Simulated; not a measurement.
Ni interstitial in alpha quartz (start: void with 6O2Si nearest; 72-site cell, 2×2×2 Γ-centred sampling). Level of theory: PBE, PAW (plane waves to 420 eV). Total energies of the localised charge states, counted from that of charge +2, and their image corrections (point charge with alignment); the host's valence-band maximum lies at 1.990 eV on the cells' energy zero and its gap is 5.68 eV.

```json
[
 {"charge": "+2", "moment (μB)": "2.0", "E − E(first) (eV)": "0.000", "correction (eV)": "2.151"},
 {"charge": "+1", "moment (μB)": "1.0", "E − E(first) (eV)": "4.630", "correction (eV)": "0.678"},
 {"charge": "0", "moment (μB)": "not spin-polarised", "E − E(first) (eV)": "10.833", "correction (eV)": "0.000"},
 {"charge": "−1", "moment (μB)": "1.0", "E − E(first) (eV)": "17.734", "correction (eV)": "0.063"}
]
```

Question: Derive the transition levels above the valence-band maximum and say which of them are thermodynamic.

Answer: A level is the Fermi energy at which two charges have equal formation energy: ε(q/q′) = [E(q′) + corr(q′) − E(q) − corr(q)] / (q − q′) − E_VBM.
ε(+2/+1) = [(4.630 + 0.678) − (0.000 + 2.151)] / 1 − 1.990 = 1.17 eV
ε(+1/0) = [(10.833 + 0.000) − (4.630 + 0.678)] / 1 − 1.990 = 3.54 eV
ε(0/−1) = [(17.734 + 0.063) − (10.833 + 0.000)] / 1 − 1.990 = 4.97 eV
Thermodynamic levels at least 0.1 eV inside the gap: (+2/+1) at 1.17 eV; (+1/0) at 3.54 eV; (0/−1) at 4.97 eV. Corrections reach 2.15 eV, so the outer levels may be off by several tenths of an eV. Charges with a result: +2, +1, 0, −1. Others weren't obtained, and one of them could lie lower, also by skipping a charge. The geometries come from one start. Flagged in the runs: a doubtful potential alignment, a host whose relaxation on this sampling wasn't shown to rest, a strain field that reaches the edge of the cell.
